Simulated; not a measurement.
# Effect of strain tensor (xx, yy, zz, yz, xz, xy) = (−2.04, −0.06, +0.39, −0.39, +0.19, +0.27) % on hypothetical rock salt ZnSe

The reference is ZnSe in the rock salt structure (space group Fm-3m, No. 225; a = 5.2711 Å; a hypothetical phase, not in the database extracts checked; relaxed with 0.1 eV smearing). Axes: x, y, z lie along the cube axes.

Modification: strain tensor (xx, yy, zz, yz, xz, xy) = (−2.04, −0.06, +0.39, −0.39, +0.19, +0.27) %; the atoms relax in the strained cell.

All numbers come from an electronic-structure code, PBEsol, PAW, cutoff 420 eV, spin-orbit coupling left out. Γ-centred 19×19×19 mesh, Fermi–Dirac width 0.1 eV.

Volume per atom: 17.99 Å³ (base 18.31 Å³)
Space group: P-1 (No. 2) (base Fm-3m (No. 225))
Energy relative to the base (free energy F): +3.5 meV/atom
Pressure (mean of the normal stresses, compression positive): 1.6 GPa (base 0.0 GPa)
Band gap: zero (base zero)
Stress (xx, yy, zz, yz, xz, xy; compression positive): (3.0, 1.0, 0.6, 0.3, -0.1, -0.2) GPa

Cost of the whole job for the changed cell (relaxation, final SCF and bands): about 5 core-minutes (a rough figure).

No phonon test of stability was made. The base started in Pnma and relaxed to Fm-3m at this level. All final runs are without spin polarisation.
